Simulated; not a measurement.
The reference is a 10-atom supercell of Al₂O₃ in the corundum structure (space group R-3c, No. 167) at its relaxed geometry.

```
Al2O3
1.0
    4.80798     0.00000     0.00000
   -2.40399     4.16383     0.00000
    0.00000    -2.77589     4.37387
Al O
4 6
Cartesian
  0.00000   2.77589   0.24660
  0.00000   0.00000   1.94034
  2.40399  -1.38794   4.12727
  2.40399   1.38794   2.43353
  1.47200   0.00000   3.28040
 -0.73600   1.27479   3.28040
  4.07198  -1.27479   3.28040
  0.93199   1.38794   1.09347
  3.13999   0.11316   1.09347
 -1.66799   2.66273   1.09347
```

Method: PBE, no SOC, earlier PAW set.

Base values:

| Quantity | Value |
|---|---|
| Pressure | 0.0 GPa |

Perturbation: a neutral O on a Al site (antisite), atoms relaxed at fixed cell, starting from a slightly rattled geometry.

Tabulated Pauling electronegativity and covalent radius: Al 1.61, 1.21 Å; O 3.44, 0.66 Å.

Task: Predict the new pressure.

Result: The pressure goes from zero to 14.4 GPa.

Task: Predict the new largest displacement of a host atom from its site in the perfect cell.

Result: The largest displacement of a host atom from its site in the perfect cell comes out as 0.37 Å.

Other spin states of the defect cell were not ruled out. The cell is small, so the values are those of an ordered compound at a high defect concentration; dilute-limit values will differ. The defect cell is spin-polarised and ends with 1.0 μB.
